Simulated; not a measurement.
Base system: Rb in the bcc (W type) structure (space group Im-3m, No. 229; a = 5.5713 Å; relaxed with 0.1 eV smearing). Axes: x, y, z lie along the cube axes.

Computed with PBEsol (PAW; 420 eV plane waves; no SOC).

For the base:

```
Item        Value
--------  -------
Pressure  0.0 GPa
```

Modification: the cell is compressed by 2.00 % along z with no lateral relaxation; the atoms relax in the strained cell.

Question: Estimate the effect on the energy relative to the base and pressure.

Answer: The energy goes up by 0.4 meV/atom; the pressure (mean of the normal stresses, compression positive) rises from 0.00 GPa to 0.06 GPa.

No phonon test of stability was made. The final runs are not spin-polarised.
